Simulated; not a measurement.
Starting structure for CO on the 1x1 (101) surface of anatase TiO2 (cut with top plane O), one in a 2x1 cell, started at the site 'over Ti at depth 0.9 Å'.

Host crystal: anatase TiO2, with a band gap (PBE, scalar-relativistic without spin-orbit coupling).

```
CELL_PARAMETERS angstrom
      7.59752     0.00000     0.00000
      1.89938     5.20899     0.00000
      0.00000     0.00000    28.50000
ATOMIC_POSITIONS crystal
  O  0.14089 0.43645 0.33526
  O  0.64089 0.43645 0.33526
  Ti 0.06428 0.74287 0.36727
  Ti 0.56428 0.74287 0.36727
  O  0.28898 0.84409 0.35911
  O  0.78898 0.84409 0.35911
  O  0.46828 0.12690 0.38395
  O  0.96828 0.12690 0.38395
  Ti 0.19890 0.20438 0.38398
  Ti 0.69890 0.20438 0.38398
  O  0.11103 0.55589 0.41952
  O  0.61103 0.55589 0.41952
  O  0.21927 0.12291 0.45736
  O  0.71927 0.12291 0.45736
  Ti 0.13521 0.45918 0.48977
  Ti 0.63521 0.45918 0.48977
  O  0.36508 0.53967 0.49123
  O  0.86508 0.53967 0.49123
  O  0.04246 0.83018 0.50877
  O  0.54246 0.83018 0.50877
  Ti 0.27233 0.91067 0.51023
  Ti 0.77233 0.91067 0.51023
  O  0.18826 0.24694 0.54264
  O  0.68826 0.24694 0.54264
  O  0.29651 0.81396 0.58048
  O  0.79651 0.81396 0.58048
  Ti 0.20863 0.16547 0.61602
  Ti 0.70863 0.16547 0.61602
  O  0.43926 0.24295 0.61605
  O  0.93926 0.24295 0.61605
  O  0.11856 0.52576 0.64089
  O  0.61856 0.52576 0.64089
  Ti 0.34325 0.62698 0.63273
  Ti 0.84325 0.62698 0.63273
  O  0.26665 0.93341 0.66474
  O  0.76665 0.93341 0.66474
  C  0.34325 0.62699 0.73562
  O  0.34325 0.62699 0.77597
```

The numbers are results of PBE with D3(BJ) dispersion (plane waves to 420 eV, PAW), not measurements.

Model: 38-atom slab, 9.4 Å thick at the start under the adsorbate (thin: gaps and levels are the slab's own), 3x4x1 mesh, Fermi-Dirac 0.01 eV, dipole correction, 14 atoms held, the rest relaxed; no symmetry held; no spin, no spin-orbit, no U. Held atoms (counted from 1): 1, 2, 3, 4, 5, 6, 7, 8, 9, 10, 11, 12, 13, 14.

Which atoms move most when this structure relaxes, how far, and what energy is gained?

the energy falls by 0.33 eV. At the end it is bonded to Ti. In D3-corrected PBE it is, or lies within 0.03 eV of, the lowest of the starts that converged. Moves over a fifth of the largest (Å, atoms counted from 1):

| atom | Δx | Δy | Δz |
|---|---|---|---|
| O38 | -0.01 | -1.48 | -0.72 |
| C37 | -0.01 | -1.02 | -0.60 |

Path of the relaxation:

```csv
step,E − E_final (eV),largest force component (eV/Å)
1,0.330,1.802
3,0.214,3.610
5,0.076,1.325
7,0.038,0.170
9,0.018,1.035
11,0.003,0.382
13,0.000,0.057
16,0.000,0.021
```
